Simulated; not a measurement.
# PbSe: response to strain

Take PbSe in the rock salt structure (space group Fm-3m, No. 225; a = 6.218 Å) as the base.

Strains are applied to the cell and any free atomic positions relax.

Calculations: PBE (PAW, no spin-orbit coupling), earlier PAW set.

```
isotropic strain (%)  band gap (eV)
--------------------  -------------
-1.99                          0.25
0                              0.44
0.29                              ?
0.69                           0.50
```

Q: Fit E_g = E₀ + Dε (ε in %) to the rows shown and predict the withheld row.

A: Least squares on the printed values gives E₀ = 0.44 eV, D = 93.8 meV per % of strain (largest residual 0.00 eV); this predicts 0.46 eV, and the run gives 0.47 eV, in agreement.

Spin-orbit coupling, left out here, lowers the conduction band edge of PbSe (Pb 6p states at L) and narrows the gap strongly, so these gaps show the trend with strain and not the size of the real gap. No phonon test of stability was made.
